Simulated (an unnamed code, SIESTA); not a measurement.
An unnamed-code input for a relaxation of cell and atoms of MgH2 (P4_2/mnm, 6 atoms in the cell) (DFT, PBE, plane waves, PAW files):

Unnamed-code input:
```yaml
# MgH2
crystal:
  lattice:
    - [4.45878300, 0.00000000, 0.00000000]
    - [0.00000000, 4.45878300, 0.00000000]
    - [0.00000000, 0.00000000, 2.98057000]
  atoms:
    - { symbol: Mg, position: [0.50000000, 0.50000000, 0.50000000] }
    - { symbol: Mg, position: [0.00000000, 0.00000000, 0.00000000] }
    - { symbol: H, position: [0.69557000, 0.69557000, 0.00000000] }
    - { symbol: H, position: [0.30443000, 0.30443000, 0.00000000] }
    - { symbol: H, position: [0.80443000, 0.19557000, 0.50000000] }
    - { symbol: H, position: [0.19557000, 0.80443000, 0.50000000] }
basis:
  ecutwfc: 420.0
kpoints:
  mp_grid: { grid: [8, 8, 11] }
hamiltonian:
  xc: pbe
  pseudopotentials: { paw: { folder: ./paw }, kind: paw }
scf:
  occupations: { method: fermi_dirac, width: 0.01 }
relax:
  cell: {}
output:
  forces: true
  eigenvalues: true
  stress: true
```

### Question
Translate this input to SIESTA.

### Answer
This is the input that was run; spellings and numerical settings could be chosen otherwise.

```
# files in the folder: Mg.psml H.psml (PseudoDojo PBE standard)
SystemName  MgH2
SystemLabel MgH2

NumberOfAtoms                6
NumberOfSpecies              2
%block ChemicalSpeciesLabel
  1 12 Mg
  2 1 H
%endblock ChemicalSpeciesLabel
LatticeConstant              1.0 Bohr
%block LatticeVectors
     8.425878719    0.000000000    0.000000000
     0.000000000    8.425878719    0.000000000
     0.000000000    0.000000000    5.632460995
%endblock LatticeVectors
AtomicCoordinatesFormat      Ang
%block AtomicCoordinatesAndAtomicSpecies
     2.229391500    2.229391500    1.490285000  1
     0.000000000    0.000000000    0.000000000  1
     3.101395691    3.101395691    0.000000000  2
     1.357387309    1.357387309    0.000000000  2
     3.586778809    0.872004191    1.490285000  2
     0.872004191    3.586778809    1.490285000  2
%endblock AtomicCoordinatesAndAtomicSpecies

XC.functional                GGA
XC.authors                   PBE
PAO.BasisSize                TZP
PAO.EnergyShift              0.01 Ry
MeshCutoff                   300 Ry
%block kgrid.MonkhorstPack
    8   0   0  0.0
    0   8   0  0.0
    0   0  11  0.0
%endblock kgrid.MonkhorstPack
OccupationFunction           FD
ElectronicTemperature        0.01 eV

MaxSCFIterations             150
SCF.Mixer.Method             Pulay
SCF.Mixer.Weight             0.25
SCF.Mixer.History            8
SCF.DM.Tolerance             1.0E-05
Diag.ParallelOverK           true
MD.TypeOfRun                 CG
MD.Steps                     40
MD.MaxForceTol               0.02 eV/Ang
MD.VariableCell              true
MD.MaxStressTol              0.05 GPa
WriteForces                  true
Charge.Mulliken              end
```

Basis, cutoffs, solver keys and any potentials are the target program's own. This input uses DFT, GGA PBE, numerical atomic orbitals TZP, PseudoDojo PBE standard norm-conserving potentials (rewritten from UPF to PSML).

The starting cell comes from a database of computed structures (which also holds hypothetical and non-ambient phases and stackings), without a prior relaxation at this level. Its lattice was rescaled by a random factor within 2.5 % of one.
